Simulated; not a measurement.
# N on the (111) surface of silicon (2x2 Si adatom at T4; a constructed slab, bottom: 4 H on 4 bottom sites), one in a cell of 52 Å², started at the site 'bridge Si-Si (span 4.5 Å)'

All values below come from r2SCAN, at the PBE geometry and the start's symmetry (plane waves to 500 eV, PAW).

Set-up: 38 atoms, 12.9 Å thick at the start with caps and adatoms under the adsorbate (thin: gaps and levels are the slab's own); mesh 3x3x1; 0.01 eV smearing; dipole correction on; single point; on the structure that PBE left under its start's symmetry; spin-polarised, ending with about 1.0 μB a cell; orders that need a larger cell were not tried, no spin-orbit, no U, no dispersion correction. The program's check for a lower electronic state was not made. At the end it is bonded to 2 Si. In PBE this state lies 0.07 eV over the lowest of the starts that converged ('over Si at depth 1.3 Å').

```json
{
 "energy of the end state, in which the adsorbate broke or entered a bond of the host, against ½ N2(g) at the same level": "-0.39 eV",
 "gap_of_the_slab_on_its_k_mesh": "0.54 eV",
 "highest_filled_level_below_the_top_vacuum_level": "5.17 eV",
 "change_of_the_step_from_the_bottom_to_the_top_vacuum_level_against_the_clean_slab": "0.12 eV",
 "height of the binding atom over the mean of the host atoms within 0.3 Å of the top one": "0.136 Å",
 "magnetic_moment_of_the_cell": "1.00 μB",
 "caution": "the clean host was not checked against rearrangement in a larger or rattled cell",
 "note": "in the relaxation the adsorbate left its starting site by 1.4 Å",
 "cost": "roughly 13 core-minutes"
}
```

A negative adsorption energy means that the adsorbate is more stable on the surface than in its reference.
